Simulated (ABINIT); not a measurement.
Input and output of a self-consistent single point for RbTcO4 (I4_1/a, 12 atoms in the cell) (ABINIT).

Level of theory: LDA (PW92), PAW (JTH v2.0 LDA PAW) (plane waves; ABINIT).

The change in words: lattice scaled by 0.985; ecut: 24 Ha → 14 Ha; pawecutdg: 48 Ha → 28 Ha. Reference geometry:
```
RbTcO4
1.0
   -2.89574     2.89574     6.62473
    2.89574    -2.89574     6.62473
    2.89574     2.89574    -6.62473
Rb Tc O
2 2 8
Direct
  0.75000   0.25000   0.50000
  0.00000   0.00000   0.00000
  0.50000   0.50000   0.00000
  0.25000   0.75000   0.50000
  0.68201   0.79066   0.32497
  0.54066   0.71569   0.60865
  0.46569   0.35704   0.67503
  0.10704   0.93201   0.39135
  0.06799   0.45934   0.17503
  0.20934   0.53431   0.89135
  0.28431   0.89296   0.82497
  0.64296   0.31799   0.10865
```

Reference input (self-consistent single point, DFT, LDA (PW92), plane waves, PAW (JTH v2.0 LDA PAW)): pseudos = [Rb.LDA_PW-JTH.xml, Tc.LDA_PW-JTH.xml, O.LDA_PW-JTH.xml]; ecut = 24 Ha; pawecutdg = 48 Ha; pawxcdev = 0; ixc = 7; occopt = 7; tsmear = 0.05 eV; ngkpt = 3 3 3; nshiftk = 1; shiftk = 0 0 0; potentials = JTH v2.0 LDA PAW; nband = 60. This run's input differs from it in these lines:

```diff
@@ -5,5 +5,5 @@
 rprim
-        -5.4721460795    5.4721460795   12.5189253496
-         5.4721460795   -5.4721460795   12.5189253496
-         5.4721460795    5.4721460795  -12.5189253496
+        -5.3900639355    5.3900639355   12.3311413749
+         5.3900639355   -5.3900639355   12.3311413749
+         5.3900639355    5.3900639355  -12.3311413749
 natom 12
@@ -13,16 +13,16 @@
 xcart
-         0.0000000000    5.4721460795    6.2594626748
+        -0.0000000000    5.3900639355    6.1655706874
          0.0000000000    0.0000000000    0.0000000000
-         0.0000000000    0.0000000000   12.5189253496
-         5.4721460795   -0.0000000000    6.2594626748
-         2.3728319830    1.1837346399   14.3679706237
-         4.2884114396    2.3728319830    8.1085079489
-         3.0993140965    4.2884114396    1.8490452741
-         6.6558807194   -2.3728319830    8.1085079489
-         3.0993140965   -1.1837346399    4.4104174007
-         6.6558807194    3.0993140965   -1.8490452741
-         7.8449780625    1.1837346399    4.4104174007
-        -1.1837346399    2.3728319830   10.6698800755
-ecut 24
-pawecutdg 48
+        -0.0000000000   -0.0000000000   12.3311413749
+         5.3900639355   -0.0000000000    6.1655706874
+         2.3372395237    1.1659786305   14.1524509559
+         4.2240853050    2.3372395237    7.9868802685
+         3.0528244118    4.2240853050    1.8213095811
+         6.5560425661   -2.3372395237    7.9868802685
+         3.0528244118   -1.1659786305    4.3442611064
+         6.5560425661    3.0528244118   -1.8213095811
+         7.7273034593    1.1659786305    4.3442611064
+        -1.1659786305    2.3372395237   10.5098317938
+ecut 14
+pawecutdg 28
 pawovlp -1
```

Output (repeated stretches shortened):

```
--- !BeginCycle
solver: {iscf: 17, nstep: 80, nline: 4, wfoptalg: 10, }
tolerances: {tolvrs: 1.00E-12, }
...

     iter   Etot(hartree)      deltaE(h)  residm     nres2
 ETOT  1  -342.00671215327    -3.420E+02 3.552E-01 3.068E+02
 ETOT  2  -342.65849743248    -6.518E-01 1.388E-02 5.559E+02
 ETOT  3  -341.63408335273     1.024E+00 2.098E-02 7.222E+00
 ETOT  4  -341.65991618392    -2.583E-02 6.339E-03 2.659E+00
 ETOT  5  -341.65590640990     4.010E-03 9.288E-04 2.228E-01
   [... 10 lines left out ...]
 ETOT 16  -341.65529031031     8.697E-12 1.055E-04 6.842E-11
 ETOT 17  -341.65529031032    -3.865E-12 4.905E-04 1.257E-11
 ETOT 18  -341.65529031032    -6.082E-12 2.952E-04 2.847E-12
 ETOT 19  -341.65529031032     2.046E-12 9.941E-04 2.774E-13
 At SCF step   19       nres2   =  2.77E-13 < tolvrs=  1.00E-12 =>converged.

 Cartesian components of stress tensor (hartree/bohr^3)
  sigma(1 1)=  3.57982261E-04  sigma(3 2)=  0.00000000E+00
  sigma(2 2)=  3.57982261E-04  sigma(3 1)=  0.00000000E+00
  sigma(3 3)=  3.67120325E-04  sigma(2 1)=  0.00000000E+00

 ----iterations are completed or convergence reached----

 reduced coordinates (array xred) for   12 atoms
       0.749999999999      0.249999999999      0.500000000000
      -0.000000000001     -0.000000000001      0.000000000000
       0.499999999999      0.499999999999      0.000000000000
       0.249999999999      0.749999999999      0.500000000000
       0.682009999998      0.790659999999      0.324970000000
       0.540659999999      0.715689999999      0.608650000000
   [... lines left out ...]
 Fermi (or HOMO) energy (eV) =   1.81442   Average Vxc (eV)=  -9.41764
   [... lines left out ...]
'-kT*entropy'       : -6.25404381960099E-18
total_energy        : -3.41655290292935E+02
total_energy_eV     : -9.29691325196079E+03
...

-Cartesian components of stress tensor (GPa)         [Pressure= -1.0622E+01 GPa]
- sigma(1 1)=  1.05322000E+01  sigma(3 2)=  0.00000000E+00
- sigma(2 2)=  1.05322000E+01  sigma(3 1)=  0.00000000E+00
- sigma(3 3)=  1.08010510E+01  sigma(2 1)=  0.00000000E+00

 Calculation completed.
```

The run converged in 19 iterations. Against the reference run the free energy goes up by 273 meV/atom, the pressure goes from -1.98 to -10.62 GPa, the largest force goes from 0.046 to 1.404 eV/Å and the gap on the mesh goes from 3.569 to 3.776 eV. Compression alone would raise the pressure: its fall is an artefact of the low cutoff (Pulay stress), and most of the rise in energy also comes from the incomplete basis at 14 Ha, not from the smaller cell.

The starting cell comes from a database of computed structures (which also holds hypothetical and non-ambient phases and stackings), without a prior relaxation at this level. For this run, on top of that: lattice scaled by 0.985. Forces in this geometry exceed 1 eV/Å.

Cost on one core of a shared machine: roughly 4 min.
